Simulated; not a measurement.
## Density of states at the Fermi level (states/eV per atom)

Cell A: Cr (bcc, Im-3m), 1 atom in the cell; spin state with PBE: run without spin (as with r2SCAN), though chromium's ground state is antiferromagnetic, so its values are for the non-magnetic metal; k-point mesh 30×30×30 on the run's own vectors. Conventional cell: a = b = c = 2.849 Å, α = β = γ = 90.00°.

Cell B: Mo (bcc, Im-3m), 1 atom in the cell; spin state with PBE: run without spin, k-point mesh 26×26×26 on the run's own vectors. Conventional cell: a = 3.1612 Å, b = 3.1612 Å, c = 3.1612 Å, α = 90.00°, β = 90.00°, γ = 90.00°.

All numbers come from an electronic-structure code, plane waves with PAW, the program's default PAW set, cutoff 420 eV, 500 eV for r2SCAN. The structures are at rest with PBE; other levels are single points on them. Neutral cells; Fermi-Dirac smearing of at most 0.10 eV in the solids, energies taken to zero width. The lattices are those relaxed with PBE, so at other levels the solids can be strained, which adds to the spread. The runs are scalar-relativistic, without spin-orbit coupling. A dispersion term ran beside these levels; it doesn't touch the electrons. Both spins, broadened by a Gaussian of 0.2 eV on the run's mesh.

```json
[
 {"system": "A", "PBE": "0.72", "r2SCAN": "0.63"},
 {"system": "B", "PBE": "0.64", "r2SCAN": "___"}
]
```

Problem. Complete the blanks.

Solution. 
- B, r2SCAN: 0.57
